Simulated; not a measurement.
# Al on the 1x1 (101) surface of anatase TiO2 (cut with top plane O), one in a 2x1 cell, started at the site 'top O'

Host crystal: anatase TiO2, with a band gap (PBE, scalar-relativistic without spin-orbit coupling).

All values below come from PBE (plane waves to 420 eV, PAW).

Slab: 37 atoms, 9.4 Å thick at the start under the adsorbate (thin: gaps and levels are the slab's own); k 3x4x1, smearing 0.01 eV, dipole-corrected; 14 atoms held, the rest relaxed; no symmetry held; spin-polarised, ending with about 0.2 μB a cell, a value that depends on the mesh; orders that need a larger cell were not tried, no spin-orbit, no U, no dispersion correction. The slab shows no gap over 0.04 eV on its mesh. At the end it is bonded to 3 O; the nearest Ti is farther out, at 3.03 Å. In PBE it is, or lies within 0.03 eV of, the lowest of the starts that converged.

The adsorption energy against an atom of fcc Al is 0.48 eV and the work function of the top face comes out as 4.61 eV. The change of the step from the bottom to the top vacuum level, against the clean slab is -0.18 eV and the energy released by relaxation is 1.29 eV. The height of the binding atom over the mean of the host atoms within 0.3 Å of the top one is 0.645 Å and the nearest host atoms of the binding atom comes out as O at 1.90 Å, O at 1.91 Å, O at 2.05 Å. The largest move of a host atom is 0.31 Å, the note is in the relaxation the adsorbate left its starting site by 2.1 Å and the cost comes out as around 4 core-hours (rough).

A negative adsorption energy means that the adsorbate is more stable on the surface than in its reference.
